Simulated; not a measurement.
# CoPtO2: pressure series

Take CoPtO2 (space group R-3m, No. 166; a = 2.809 Å, c = 17.711 Å (hexagonal axes); non-magnetic) as the base.

Cell and atoms are relaxed at each pressure.

Computed with PBEsol, no spin-orbit coupling.

```tsv
pressure (GPa)	volume per atom (Å³/atom)
-2	10.166
-1	?
0	10.087
0.3	10.076
0.7	10.060
1.5	10.030
3	9.974
5	9.903
10	9.736
```

Q: Fit the third-order Birch–Murnaghan form P(V) = (3B₀/2)[(V₀/V)^(7/3) − (V₀/V)^(5/3)]·[1 + (3/4)(B₀′ − 4)((V₀/V)^(2/3) − 1)] (squares taken in P) to the rows shown and predict the withheld row.

A: Least squares on the printed values gives V₀ = 10.087 Å³/atom, B₀ = 260 GPa, B₀′ = 4.6; this predicts 10.126 Å³/atom, and the run gives 10.126 Å³/atom, in agreement.

Load acts through the strain it causes; cell and atoms are relaxed under it. Stability against distortions was not tested. Competing high-pressure phases were not computed. Starting moments died away, wholly or in part, for the base; another magnetic solution may exist. No Hubbard U is applied and the magnetic state is the run's own (CoPtO2 not spin-polarised; CoPtO2 non-magnetic); other magnetic orders, which need larger cells, were not tried and can change the gap. The base started in P1 and relaxed to R-3m at this level. The final runs are not spin-polarised. An odd electron count without spin: CoPtO2.
